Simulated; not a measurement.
By hand: energy of one form of SiC over another

Consider the energy of one form of SiC over another. The value is E(A) − E(B), in meV per atom.

A: SiC (Fm-3c), 48 atoms in the primitive cell, which is a quarter of the conventional cell given here; this is a structure built by hand that this text hasn't matched to a measured one. Conventional cell: a = 14.3854 Å, b = 14.3854 Å, c = 14.3854 Å, α = 90.00°, β = 90.00°, γ = 90.00°.

B: SiC (Pm-3n), 12 atoms in the cell; this is a structure built by hand that this text hasn't matched to a measured one.
```xyz
12
Lattice="5.3571 0.0000 0.0000 0.0000 5.3571 0.0000 0.0000 0.0000 5.3571" Properties=species:S:1:pos:R:3 pbc="T T T"
C      1.3393     0.0000     2.6785
C      4.0178     0.0000     2.6785
C      2.6785     1.3393     0.0000
C      2.6785     4.0178     0.0000
C      0.0000     2.6785     1.3393
C      0.0000     2.6785     4.0178
Si     0.0000     1.3393     2.6785
Si     0.0000     4.0178     2.6785
Si     1.3393     2.6785     0.0000
Si     4.0178     2.6785     0.0000
Si     2.6785     0.0000     4.0178
Si     2.6785     0.0000     1.3393
```

The program with PAW potentials; structures come from PBE relaxations, nuclei static, no net charge. The program runs with its default PAW set. Other levels take these structures. The lattices are those relaxed with PBE, so at other levels the solids can be strained. Larger cells are relaxed from a start prepared with the learned potential CHGNet, on a coarser mesh till forces fall under 0.03 eV/Å, which some starts already meet. A dispersion term (D3(BJ), or D4 for r2SCAN) was computed beside these levels and is taken off wherever the name lacks it. No phonons were computed, so the higher form may be unstable once its symmetry is let go.

Total energies of the cells in eV, at zero smearing width. They compare only within one column; the weights balance every element.

```
cell            atoms  weight        r2SCAN
--------------  -----  ------  ------------
A: SiC (Fm-3c)     48      +1  -21371.44018
B: SiC (Pm-3n)     12      −4   -5344.90043
```

r2SCAN: (-21371.44018) − 4 × (-5344.90043) = 8.162 eV; dividing by 48 atoms gives 170 meV/atom.

What follows from the r2SCAN value: Against the thermal energy at 300 K, k_BT = 25.9 meV, the difference of 170.0 meV per atom is 6.6 k_BT. To turn the order at 1000 K, where k_BT = 86.2 meV, the higher one would need 2.0 k_B per atom more entropy.
